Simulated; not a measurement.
The parent structure is KCl in the rock salt structure (space group Fm-3m, No. 225; a = 6.381 Å). Axes: x, y, z lie along the cube axes.

The values are results of PBE/PAW, no spin-orbit coupling, not measurements.

Base values:

The valley order is Γ 5.05 eV.

It is then changed as follows: biaxial strain −0.50 %, plane normal [001], relaxed out of plane (Cartesian); in-plane vectors clamped, the third vector and the atoms free.

Question: What does the calculation give for the valley order after the change?

Answer: The valley order (the lowest conduction-band minima on the path, energy above the VBM, named in the base's zone) goes from Γ 5.05 eV to Γ 5.07 eV; X along [100] 6.55 eV; X along [001] 6.56 eV.

Question: How does this affect the in-plane stress?

Answer: The mean in-plane stress (compression positive) is +0.2 GPa.

The levels and masses belong to the bands next to the band gap. No phonon test of stability was made.
